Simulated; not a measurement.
Consider GaSb in the zinc blende structure (space group F-43m, No. 216; a = 6.111 Å). Axes: x, y, z lie along the cube axes.

Calculations: PBEsol/PAW, no spin-orbit coupling.

For the base:

The pressure is 0.0 GPa and the shortest interatomic distance is 5.001 bohr.

One thing is altered: biaxial strain −1.63 %, plane normal [110], relaxed out of plane (Cartesian); in-plane vectors clamped, the third vector and the atoms free.

What happens to the energy relative to the base?

The energy rises by 5.3 meV/atom.

Predict the new valence-band top at Γ.

The valence-band top at Γ (three highest levels, from the VBM) comes out as 0.00, -0.07, -0.22 eV.

Predict the new pressure.

The pressure (mean of the normal stresses, compression positive) goes from zero to 1.2 GPa.

What happens to the shortest interatomic distance?

The shortest interatomic distance decreases by 0.054 bohr, from 5.001 bohr to 4.947 bohr.

Spin-orbit coupling, missing from the scalar runs, can matter with Sb. The levels and masses belong to the bands next to the band gap. Whether these cells are dynamically stable was not tested. All final runs are without spin polarisation.
